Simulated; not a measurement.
Functionals compared on the (001) surface of rutile-type MgF2 in its 1x1 cell (cut with top plane 2 F + Mg, bottom plane 2 F + Mg), outermost plane spacing 1.55 Å in the ideal cut, in the program (plane waves, PAW). The structure was relaxed with PBE; the other rows are single points on it, each with its references at the same level. Cutoff 420 eV (500 eV for r2SCAN). Ionisation potential less electron affinity is the bulk band gap; PBE's edges come from a band calculation, the others move with the bulk's levels on the slab's mesh. HSE06 used the coarser mesh 3x3x1.

Slab: 24 atoms, F16Mg8, 10.8 Å thick at the start; k 6x6x1, smearing 0.025 eV, dipole-corrected; all atoms relaxed; held to the start's symmetry, so lower structures may exist; no spin, no spin-orbit, no U. These notes are the PBE run's.

A dash marks a value that is undefined for that row or was read on another mesh.

```json
[
 {"functional": "PBE", "surface energy (J/m²)": "0.92", "ionisation potential (eV)": "7.88", "electron affinity (eV)": "1.04", "gap of the slab on its k-mesh (eV)": "6.03", "highest filled level below the top vacuum level (eV)": "7.88", "rough cost of the single point": "–"},
 {"functional": "LDA", "surface energy (J/m²)": "1.17", "ionisation potential (eV)": "–", "electron affinity (eV)": "–", "gap of the slab on its k-mesh (eV)": "5.94", "highest filled level below the top vacuum level (eV)": "8.21", "rough cost of the single point": "about 100 core-seconds (a rough figure)"},
 {"functional": "PBEsol", "surface energy (J/m²)": "1.00", "ionisation potential (eV)": "7.88", "electron affinity (eV)": "1.22", "gap of the slab on its k-mesh (eV)": "6.06", "highest filled level below the top vacuum level (eV)": "7.88", "rough cost of the single point": "very roughly 100 core-seconds"},
 {"functional": "RPBE", "surface energy (J/m²)": "0.78", "ionisation potential (eV)": "–", "electron affinity (eV)": "–", "gap of the slab on its k-mesh (eV)": "6.03", "highest filled level below the top vacuum level (eV)": "7.75", "rough cost of the single point": "roughly 100 core-seconds"},
 {"functional": "r2SCAN", "surface energy (J/m²)": "1.12", "ionisation potential (eV)": "8.35", "electron affinity (eV)": "0.61", "gap of the slab on its k-mesh (eV)": "6.96", "highest filled level below the top vacuum level (eV)": "8.35", "rough cost of the single point": "very roughly 4 core-minutes"},
 {"functional": "HSE06", "surface energy (J/m²)": "0.99", "ionisation potential (eV)": "9.47", "electron affinity (eV)": "0.35", "gap of the slab on its k-mesh (eV)": "–", "highest filled level below the top vacuum level (eV)": "–", "rough cost of the single point": "very roughly 13 core-minutes"}
]
```

The program is a first-principles code.
